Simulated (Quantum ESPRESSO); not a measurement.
Quantum ESPRESSO run on Lu₂AlCo₃ (R-3m, 6 atoms in the cell): self-consistent single point

Method: LDA (PZ), PSlibrary PAW (LDA) pseudopotentials (plane waves; Quantum ESPRESSO).

This input was run:

```fortran
&control
 calculation = 'scf'
 prefix = 'pwscf'
 outdir = './out'
 pseudo_dir = './'
 tprnfor = .true.
 tstress = .true.
/
&system
 ibrav = 0
 nat = 6
 ntyp = 3
 ecutwfc = 55
 ecutrho = 440
 occupations = 'smearing'
 smearing = 'fermi-dirac'
 degauss = 0.0073499
/
&electrons
 conv_thr = 1e-10
 mixing_beta = 0.7
/
ATOMIC_SPECIES
Lu   174.9668  Lu.pz-spdn-kjpaw_psl.1.0.0.UPF
Al    26.9815  Al.pz-n-kjpaw_psl.1.0.0.UPF
Co    58.9332  Co.pz-n-kjpaw_psl.1.0.0.UPF
ATOMIC_POSITIONS angstrom
Lu    0.0000000000    0.0000000000    4.2178472726
Lu    0.0000000000    0.0000000000    7.1463267274
Al    0.0000000000    0.0000000000    0.0000000000
Co    1.2955421249    0.7479815946    1.8940290000
Co   -1.2955421249    0.7479815946    1.8940290000
Co    0.0000000000   -1.4959631891    1.8940290000
K_POINTS automatic
4 4 4  0 0 0
CELL_PARAMETERS angstrom
   2.5910842498     1.4959631891     3.7880580000
  -2.5910842498     1.4959631891     3.7880580000
   0.0000000000    -2.9919263782     3.7880580000
```

Output, abridged:

```
     file Lu.pz-spdn-kjpaw_psl.1.0.0.UPF: wavefunction(s)  5S 5P 5D renormalized
     file Al.pz-n-kjpaw_psl.1.0.0.UPF: wavefunction(s)  3S 3P renormalized
     file Co.pz-n-kjpaw_psl.1.0.0.UPF: wavefunction(s)  4S 3D renormalized
     Message from routine setup:
     using ibrav=0 with symmetry is DISCOURAGED, use correct ibrav instead
     G-vector sticks info
     --------------------
     sticks:   dense  smooth     PW     G-vecs:    dense   smooth      PW
     Sum        2647    1327    387                92735    32799    5197

     bravais-lattice index     =            0
     lattice parameter (alat)  =       9.1219  a.u.
     unit-cell volume          =     594.5206 (a.u.)^3
     number of atoms/cell      =            6
     number of atomic types    =            3
     number of electrons       =        52.00
     number of Kohn-Sham states=           31
     kinetic-energy cutoff     =      55.0000  Ry
     charge density cutoff     =     440.0000  Ry
     scf convergence threshold =      1.0E-10
     mixing beta               =       0.7000
     number of iterations used =            8  plain     mixing
     Exchange-correlation= SLA  PZ   NOGX NOGC
                           (   1   1   0   0   0   0   0)

     crystal axes: (cart. coord. in units of alat)
               a(1) = (   0.536777   0.309909   0.784746 )
               a(2) = (  -0.536777   0.309909   0.784746 )
               a(3) = (   0.000000  -0.619817   0.784746 )

     reciprocal axes: (cart. coord. in units 2 pi/alat)
               b(1) = (  0.931485  0.537793  0.424766 )
               b(2) = ( -0.931485  0.537793  0.424766 )
               b(3) = (  0.000000 -1.075586  0.424766 )

     ./Lu.pz-spdn-kjpaw_psl.1.0.0.UPF
     Pseudo is Projector augmented-wave + core cor, Zval = 11.0
     Shape of augmentation charge: PSQ
     Using radial grid of 1271 points,  6 beta functions with:
     Q(r) pseudized with 0 coefficients

     ./Al.pz-n-kjpaw_psl.1.0.0.UPF
     Pseudo is Projector augmented-wave + core cor, Zval =  3.0
     Shape of augmentation charge: PSQ
     Using radial grid of 1135 points,  6 beta functions with:
     Q(r) pseudized with 0 coefficients

     ./Co.pz-n-kjpaw_psl.1.0.0.UPF
     Pseudo is Projector augmented-wave + core cor, Zval =  9.0
     Shape of augmentation charge: PSQ
     Using radial grid of 1193 points,  6 beta functions with:
     Q(r) pseudized with 0 coefficients

     atomic species   valence    mass     pseudopotential
     Lu               11.00   174.96680     Lu( 1.00)
     Al                3.00    26.98150     Al( 1.00)
     Co                9.00    58.93320     Co( 1.00)

     12 Sym. Ops., with inversion, found

   Cartesian axes

     site n.     atom                  positions (alat units)
         1        Lu     tau(   1) = (   0.0000000   0.0000000   0.8737828  )
         2        Lu     tau(   2) = (   0.0000000   0.0000000   1.4804561  )
         3        Al     tau(   3) = (   0.0000000   0.0000000   0.0000000  )
         4        Co     tau(   4) = (   0.2683887   0.1549543   0.3923731  )
         5        Co     tau(   5) = (  -0.2683887   0.1549543   0.3923731  )
         6        Co     tau(   6) = (   0.0000000  -0.3099086   0.3923731  )

     number of k points=    13  Fermi-Dirac smearing, width (Ry)=  0.0073
                       cart. coord. in units 2pi/alat
        k(    1) = (   0.0000000   0.0000000   0.0000000), wk =   0.0312500
        k(    2) = (   0.0000000  -0.2688965   0.1061914), wk =   0.1875000
        k(    3) = (   0.0000000   0.5377931  -0.2123829), wk =   0.0937500
   [... 10 lines left out ...]

     Dense  grid:    92735 G-vectors     FFT dimensions: (  64,  64,  64)

     Smooth grid:    32799 G-vectors     FFT dimensions: (  45,  45,  45)

     Initial potential from superposition of free atoms

     starting charge      51.9692, renormalised to      52.0000

     Self-consistent Calculation

     iteration #  1     ecut=    55.00 Ry     beta= 0.70
     Davidson diagonalization with overlap
     ethr =  1.00E-02,  avg # of iterations =  2.0

     total energy              =   -1808.09618893 Ry
     estimated scf accuracy    <       1.84915175 Ry

     iteration #  2     ecut=    55.00 Ry     beta= 0.70
     Davidson diagonalization with overlap
     ethr =  3.56E-03,  avg # of iterations =  9.1

     total energy              =   -1804.44390891 Ry
     estimated scf accuracy    <      80.02330638 Ry

     iteration #  3     ecut=    55.00 Ry     beta= 0.70
     Davidson diagonalization with overlap
     ethr =  3.56E-03,  avg # of iterations =  6.5

     total energy              =   -1809.52453012 Ry
     estimated scf accuracy    <       0.34865017 Ry

   [... 14 blocks of this kind left out ...]

     iteration # 18     ecut=    55.00 Ry     beta= 0.70
     Davidson diagonalization with overlap
     ethr =  1.04E-11,  avg # of iterations =  2.6

     total energy              =   -1809.56208820 Ry
     estimated scf accuracy    <          4.3E-09 Ry

     iteration # 19     ecut=    55.00 Ry     beta= 0.70
     Davidson diagonalization with overlap
     ethr =  8.23E-12,  avg # of iterations =  2.1

     End of self-consistent calculation

          k = 0.0000 0.0000 0.0000 (  4121 PWs)   bands (ev):

   -42.1777 -42.0748 -13.2655 -13.1406 -13.1406 -12.7779 -12.7779 -12.6957
     4.3858   9.2092   9.8428  10.2592  10.2592  11.1707  11.1707  11.2535
    11.5074  11.5074  11.7407  11.7407  12.3611  12.3611  12.4774  12.5591
    12.5591  12.5903  12.5934  12.5934  13.5802  13.8916  14.8916

          k = 0.0000-0.2689 0.1062 (  4096 PWs)   bands (ev):

   -42.1687 -42.0838 -13.2819 -13.1634 -13.1467 -12.7814 -12.7534 -12.6789
     5.0254   8.8012   9.8138  10.1781  10.2340  10.7460  11.0384  11.1762
    11.2356  11.5532  11.5924  11.6970  11.9130  12.0094  12.1598  12.4288
    12.6139  12.6396  13.0320  13.2983  13.9580  14.1361  14.8544

   [... 11 blocks of this kind left out ...]

     the Fermi energy is    12.9640 ev

!    total energy              =   -1809.56208820 Ry
     estimated scf accuracy    <          4.2E-11 Ry
     smearing contrib. (-TS)   =      -0.01300038 Ry
     internal energy E=F+TS    =   -1809.54908782 Ry

     The total energy is F=E-TS. E is the sum of the following terms:
     one-electron contribution =     -41.44903408 Ry
     hartree contribution      =      72.50093291 Ry
     xc contribution           =    -210.98629639 Ry
     ewald contribution        =    -295.56785800 Ry
     one-center paw contrib.   =   -1334.04683226 Ry

     convergence has been achieved in  19 iterations

     Forces acting on atoms (cartesian axes, Ry/au):

     atom    1 type  1   force =     0.00000000    0.00000000    0.00145322
     atom    2 type  1   force =     0.00000000   -0.00000000   -0.00145322
     atom    3 type  2   force =     0.00000000    0.00000000    0.00000000
     atom    4 type  3   force =    -0.00000000    0.00000000   -0.00000000
     atom    5 type  3   force =     0.00000000   -0.00000000    0.00000000
     atom    6 type  3   force =     0.00000000    0.00000000    0.00000000

     Total force =     0.002055     Total SCF correction =     0.000001

          total   stress  (Ry/bohr**3)                   (kbar)     P=      -62.48
  -0.00042469  -0.00000000   0.00000000          -62.47       -0.00        0.00
   0.00000000  -0.00042469   0.00000000            0.00      -62.47        0.00
  -0.00000000   0.00000000  -0.00042489           -0.00        0.00      -62.50

   JOB DONE.
```

The run converged in 19 iterations.

The starting cell comes from a database of computed structures (which also holds hypothetical and non-ambient phases and stackings), without a prior relaxation at this level. Its lattice was rescaled by up to half a per cent. Spin polarisation is off. With a pressure of about -6 GPa the cell is away from its equilibrium volume at this level.

Cost on one core of a shared machine: roughly 3 min.
